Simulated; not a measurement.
Start from PbTe in the rock salt structure (space group Fm-3m, No. 225).

```yaml
crystal:
  lattice:
    - [0.00000, 3.28470, 3.28470]
    - [3.28470, 0.00000, 3.28470]
    - [3.28470, 3.28470, 0.00000]
  atoms:
    - { symbol: Te, position: [0.00000, 0.00000, 0.00000] }
    - { symbol: Pb, position: [0.50000, 0.50000, 0.50000] }
```

Cartesian axes are those of the cell as printed.

Method: PBE/PAW, no SOC, earlier PAW set.

For the base:

```
Property    Value
--------  -------
Band gap  0.83 eV
```

Perturbation: a free-standing slab of 7 layers (14 atoms, 2 a layer) is cut normal to the z axis, with 15 Å of vacuum and the in-plane cell held at bulk.

### Question
Predict the new band gap.

### Answer
The band gap increases by 0.062 eV, from 0.83 eV to 0.90 eV.

### Question
Estimate the effect on the excess energy per area of both faces.

### Answer
The excess energy per area of both faces (slab less bulk energy over the cell's area: twice a surface energy) amounts to 0.32 J/m².

### Question
How does this affect the gap character?

### Answer
The gap character amounts to direct at X.

Slab and bulk use different k-meshes, which limits the precision of the excess energy. With Pb and Te present, leaving out spin-orbit coupling can change the band edges. Whether these cells are dynamically stable was not tested. Labels are those of the standard path for the cell's own space group.
